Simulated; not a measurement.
## ZnCu, response to strain

The reference is ZnCu in the CsCl type structure (space group Pm-3m, No. 221; a = 2.9642 Å; relaxed with 0.1 eV smearing). Axes: x, y, z lie along the cube axes.

Strains are applied to the cell and any free atomic positions relax; under biaxial strain the out-of-plane vector relaxes too.

Method: PBE (PAW; 420 eV plane waves; no spin-orbit coupling).

Candidates:
(a) biaxial strain +0.42 %, plane normal [111], relaxed out of plane
(b) biaxial strain −0.83 %, plane normal [111], relaxed out of plane
(c) biaxial strain +0.83 %, plane normal [111], relaxed out of plane
(d) biaxial strain −1.25 %, plane normal [111], relaxed out of plane

Task: Order them by out-of-plane strain, lowest first.

Result: (c) biaxial strain +0.83 %, plane normal [111], relaxed out of plane (-0.38 %), (a) biaxial strain +0.42 %, plane normal [111], relaxed out of plane (-0.20 %), (b) biaxial strain −0.83 %, plane normal [111], relaxed out of plane (+0.43 %), (d) biaxial strain −1.25 %, plane normal [111], relaxed out of plane (+0.67 %)

Stability against distortions was not tested. The final runs are not spin-polarised.
